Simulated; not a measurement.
System: Si vacancy in SiRu (Pm-3m) (neutral cell). Level of theory: PBE, PAW (plane waves to 420 eV).

Settings: 54 host sites, the relaxed PBE lattice, a 2×2×2 k-point mesh shifted by half a step, smearing 0.10 eV, spin-restricted, no image-charge correction. No zero-point or tunnelling terms. The host's phase is taken as given; its stability against other phases was not computed. Forms of the defect that were not tried may lie lower.

Barriers: single points on a 3×3×3 k-point mesh shifted by half a step at the bands' geometries (they differ from the bands' own by up to 0.55 eV, and are uncertain by about as much).

Relaxed starting cell (atoms counted from 1):

```xyz
53
Lattice="8.8103 0.0000 0.0000 0.0000 8.8103 0.0000 0.0000 0.0000 8.8103" Properties=species:S:1:pos:R:3 pbc="T T T"
Si     1.4636     1.4663     4.3271
Si     1.4637     1.4666     7.4398
Si     1.4635     4.3151     1.4783
Si     1.4635     4.3962     4.4080
Si     1.4636     4.3962     7.3588
Si     1.4636     7.4280     1.4783
Si     1.4634     7.3470     4.4079
Si     1.4635     7.3471     7.3588
Si     4.3125     1.4664     1.4782
Si     4.3932     1.4664     4.4079
Si     4.3933     1.4666     7.3588
Si     4.3933     4.3962     1.4781
Si     4.3843     4.3872     4.3988
Si     4.3843     4.3872     7.3677
Si     4.3933     7.3470     1.4783
Si     4.3842     7.3560     4.3991
Si     4.3844     7.3560     7.3678
Si     7.4253     1.4664     1.4783
Si     7.3442     1.4662     4.4080
Si     7.3441     1.4666     7.3589
Si     7.3442     4.3962     1.4781
Si     7.3531     4.3871     4.3988
Si     7.3532     4.3872     7.3677
Si     7.3442     7.3471     1.4785
Si     7.3532     7.3560     4.3991
Si     7.3531     7.3562     7.3680
Ru    -0.0326    -0.0299    -0.0186
Ru    -0.0327    -0.0303     2.9744
Ru     0.0044     0.0081     5.8830
Ru    -0.0327     2.9632    -0.0180
Ru    -0.0328     2.9628     2.9750
Ru     0.0052     2.9247     5.8837
Ru     0.0049     5.8718     0.0204
Ru     0.0046     5.8714     2.9369
Ru    -0.0002     5.8715     5.8837
Ru     2.9605    -0.0301    -0.0184
Ru     2.9604    -0.0301     2.9746
Ru     2.9210     0.0083     5.8833
Ru     2.9603     2.9629    -0.0180
Ru     2.9602     2.9629     2.9750
Ru     2.9217     2.9249     5.8837
Ru     2.9214     5.8715     0.0196
Ru     2.9211     5.8716     2.9361
Ru     2.9283     5.8718     5.8830
Ru     5.8691     0.0091     0.0219
Ru     5.8689     0.0074     2.9385
Ru     5.8679     0.0021     5.8852
Ru     5.8689     2.9256     0.0181
Ru     5.8688     2.9239     2.9346
Ru     5.8686     2.9306     5.8816
Ru     5.8683     5.8724     0.0138
Ru     5.8681     5.8709     2.9424
Ru     5.8691     5.8715     5.8833
```

End state 1 differs by these moves (Å; atoms that move under 0.08 Å are left out):

| atom | element | Δx | Δy | Δz |
|---|---|---|---|---|
| 1 | Si | -0.12 | 0.12 | -0.10 |
| 3 | Si | -0.12 | -0.10 | 0.12 |
| 13 | Si | 0.04 | 0.05 | 0.05 |
| 18 | Si | 0.10 | 0.12 | 0.12 |
| 23 | Si | -0.05 | 0.05 | -0.04 |
| 25 | Si | -0.05 | -0.04 | 0.05 |
| 28 | Ru | 0.00 | -0.20 | 0.00 |
| 30 | Ru | 0.00 | 0.00 | -0.20 |
| 31 | Ru | 1.19 | -1.19 | -1.19 |
| 32 | Ru | -0.02 | 0.02 | -0.13 |
| 34 | Ru | -0.02 | -0.13 | 0.02 |
| 40 | Ru | 0.20 | 0.00 | 0.00 |
| 49 | Ru | 0.13 | 0.02 | 0.02 |

Problem. Predict the forward and backward barriers to end state 1 from PBE, PAW.

Solution. forward 3.11 eV, backward 0.66 eV; at the saddle point atom 31 has neighbours 3 Ru at 2.68, 3 Ru at 3.11; 3 Si at 2.44, 3 Si at 3.16 Å. The saddle point's order was not checked, and it lies on a symmetry element of the cell, where a band can be held.

End state 2 differs by these moves (Å; atoms that move under 0.08 Å are left out):

```csv
atom,element,Δx,Δy,Δz
1,Si,0.00,0.00,0.08
2,Si,0.00,0.00,-0.08
3,Si,0.00,0.08,0.00
6,Si,0.00,-0.08,0.00
9,Si,-2.77,0.00,0.00
10,Si,0.00,0.00,-0.08
11,Si,0.00,0.00,0.08
12,Si,0.00,-0.08,0.00
15,Si,0.00,0.08,0.00
18,Si,-0.18,0.00,0.00
```

Problem. Estimate the forward and backward barriers to end state 2 that PBE, PAW returns for this input.

Solution. forward 1.87 eV, backward 1.87 eV; at the saddle point atom 9 has neighbours 4 Ru at 2.23 Å. The saddle point's order was not checked, and it lies on a symmetry element of the cell, where a band can be held.
